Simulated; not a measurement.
Reference: Ta2O5 (P2/m), PBEsol, rigid bands (plane waves, PAW, scalar-relativistic); axes and stresses refer to this cell.

```yaml
crystal:
  lattice:
    - [3.83932, 0.00000, -0.02718]
    - [0.00000, 3.85990, 0.00000]
    - [-1.86415, 0.00000, 6.51740]
  atoms:
    - { symbol: Ta, position: [0.64635, 0.00000, 0.79215] }
    - { symbol: Ta, position: [0.35365, 0.00000, 0.20785] }
    - { symbol: O, position: [0.65082, 0.50000, 0.79900] }
    - { symbol: O, position: [0.34918, 0.50000, 0.20100] }
    - { symbol: O, position: [0.18558, 0.00000, 0.87031] }
    - { symbol: O, position: [0.81442, 0.00000, 0.12969] }
    - { symbol: O, position: [0.50000, 0.00000, 0.50000] }
```

hole mass along x: 2.4 mₑ
electron mass along z: 27 mₑ
hole mass along z: 24 mₑ

Task: Change: functional r2SCAN on the same cell. What happens to hole mass along x, electron mass along z, hole mass along z?

Result: hole mass along x moves little, to 2.4 mₑ; electron mass along z decreases to 25 mₑ; hole mass along z decreases to 23 mₑ.

Masses are for dilute carriers at 300 K, harmonic means over directions unless an axis is named. Spin-orbit coupling is left out unless a row names it. 

Computed structure with no diffraction record at hand here (it may be known, metastable or hypothetical): Ta2O5 (P2/m).
